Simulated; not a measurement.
# Effect of H interstitial (started 1.89 Å from the nearest host atom) on Zr

Base system: a 24-atom supercell of Zr in the hcp (Mg type) structure (space group P6_3/mmc, No. 194; a = 3.1847 Å, c = 5.1172 Å) at its relaxed geometry.

One thing is altered: one H atom is added in an open site, starting 1.89 Å from the nearest host atom, atoms relaxed at fixed cell, starting from a slightly rattled geometry.

Level of theory: PBEsol, PAW, cutoff 420 eV, without spin-orbit coupling, earlier PAW set. k-mesh 5×4×5 (Γ-centred); smearing 0.05 eV (Fermi–Dirac).

The pressure goes from zero to 0.3 GPa and the final site of the added atom is 6 Zr at 2.26 Å (octahedral). This is the local minimum reached from one start, not a search for the most stable site: in hcp Zr, hydrogen is known to prefer tetrahedral sites.

The nearest periodic copies of the H atom are 8.2 Å apart: this is an ordered array of H atoms, not the dilute limit. The final runs are not spin-polarised. The defect cell is not spin-polarised.
